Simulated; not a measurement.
We consider SrGaHO2 (model structure, started from the SrVO2H type, P4/mmm, No. 123, 5 atoms in the cell), described by dielectric-dependent PBEsol hybrid (plane waves, PAW).

Numerical settings: plane-wave cutoff 460 eV, 6×6×6 k mesh, Fermi–Dirac smearing 0.01 eV, exact-exchange fraction 0.186 as found, scalar-relativistic PAW data made under PBE.

Cell (relaxed with PBEsol):

```
CELL_PARAMETERS angstrom
      3.93655     0.00000     0.00000
      0.00000     3.93655     0.00000
      0.00000     0.00000     3.58103
ATOMIC_POSITIONS crystal
  Sr 0.50000 0.50000 0.50000
  Ga 0.00000 0.00000 0.00000
  O  0.50000 0.00000 0.00000
  O  0.00000 0.50000 0.00000
  H  0.00000 0.00000 0.50000
```

Q: Estimate the band gap and Γ–Γ gap that the calculation returns.

A: 
- band gap = 2.48 eV (on the SCF k mesh)
- Γ–Γ gap = 7.34 eV

Note: the relaxation could raise the start's symmetry but not lower it, so the cell can be a saddle point; cell and atoms aren't relaxed at this level (pressure -2.6 GPa).

Spin–orbit coupling is not included.

Computed values are for the static lattice.

A model structure was made by putting elements into a prototype or built by hand; it is no filed structure, need not be a known phase, and can be a saddle point held by its symmetry.

The program is a first-principles code.
